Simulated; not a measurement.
Subject: the surface energy of the Pt(110) slab with 2 Pt sites empty, the mean of its two faces. Reaction: 16 Pt (fcc) → cell A.

Cell A: a slab of Pt (fcc, Fm-3m) cut along (110), 16 atoms, rectangular cell of 7.94 × 2.81 Å (22.3 Å²), symmetry Pmmm, 10.8 Å thick under 16 Å of vacuum, in-plane vectors held at the crystal's; planes from bottom to top: Pt | Pt2 × 7 | Pt; 2 Pt missing from the crystal's sites; spin state with PBE: run without spin, k-point mesh 6×16×1.
```
CELL_PARAMETERS angstrom
      7.94365     0.00000     0.00000
      0.00000     2.80850     0.00000
      0.00000     0.00000    27.23402
ATOMIC_POSITIONS crystal
  Pt 0.50000 0.00000 0.30169
  Pt 0.24890 0.50000 0.34468
  Pt 0.75110 0.50000 0.34468
  Pt 0.00000 0.00000 0.38934
  Pt 0.50000 0.00000 0.40149
  Pt 0.24088 0.50000 0.44805
  Pt 0.75912 0.50000 0.44805
  Pt 0.00000 0.00000 0.50000
  Pt 0.50000 0.00000 0.50000
  Pt 0.24088 0.50000 0.55195
  Pt 0.75912 0.50000 0.55195
  Pt 0.00000 0.00000 0.61066
  Pt 0.50000 0.00000 0.59851
  Pt 0.24890 0.50000 0.65532
  Pt 0.75110 0.50000 0.65532
  Pt 0.50000 0.00000 0.69831
```

Reference: Pt (fcc, Fm-3m), 2 atoms in the cell, a perfect crystal on lattice vectors that match the other cells', k-point mesh 6×16×32 on the run's own vectors.

All numbers come from an electronic-structure code, plane waves with PAW, its PAW set soft_1, cutoff 420 eV, 500 eV for r2SCAN. The structures are at rest with PBE, within the held lattices; other levels are single points on them. Neutral cells; Fermi-Dirac smearing of at most 0.10 eV in the solids, energies taken to zero width. The lattices are those relaxed with PBE, so at other levels the solids can be strained, which adds to the spread. A dispersion term (D3(BJ), or D4 for r2SCAN) was computed beside these levels and is taken off wherever the name lacks it. Static lattices, no vibrational contributions. The structures are the rest points that the relaxations reached, not proven lowest. The runs are scalar-relativistic, without spin-orbit coupling. No correction for cell size. Cell A has symmetry Pmmm and got no random move, so less symmetric positions, which may lie lower, weren't tried.

**Question.** What value does PBE give?

**Answer.** 1.72 J/m², for 16 Pt (fcc) → cell A.

**Question.** What do the other levels give, and how wide is the spread?

**Answer.** 
| Method | value (J/m²) | less PBE |
|---|---|---|
| r2SCAN | 1.94 | 0.22 |

The levels span 0.22 J/m², from PBE (1.72) to r2SCAN (1.94).
